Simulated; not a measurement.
**Step by step: reaction energy**

This concerns the reaction energy. Reaction: PtF6 (gas) → Pt (fcc) + 6 F (atom). A negative value means that the right-hand side lies lower.

An isolated F atom (doublet) in a box of 11 × 11 × 12 Å.

An isolated PtF6 molecule (triplet) in a box of 15 × 15 × 16 Å. It is nearly octahedral, with one minority-spin electron shared evenly among three degenerate levels. Spin-orbit coupling, left out here, makes the real molecule's ground state a closed-shell singlet.

Method: PAW, neutral cells at 0 K with nuclei at rest, on structures from PBE. The program runs with its PAW set soft_1. A dispersion term (D3(BJ), or D4 for r2SCAN) was computed beside these levels and is taken off wherever the name lacks it. Space groups of crystals are read within 0.01 Å. The runs are scalar-relativistic, without spin-orbit coupling.

Total energies of the cells in eV, at zero smearing width. They compare only within one column; the weights balance every element.

```json
[
 {"cell": "Pt (fcc)", "atoms": "1", "weight": "+1", "PBE": "-12524.70942"},
 {"cell": "F (atom)", "atoms": "1", "weight": "+6", "PBE": "-804.43489"},
 {"cell": "PtF6 (gas)", "atoms": "7", "weight": "−1", "PBE": "-17366.13030"}
]
```

PBE: (-12524.70942) + 6 × (-804.43489) − (-17366.13030) = 14.812 eV.

What follows from the PBE value: Per mole of the reaction as written, 14.812 eV × 96.485 = 1429.1 kJ.
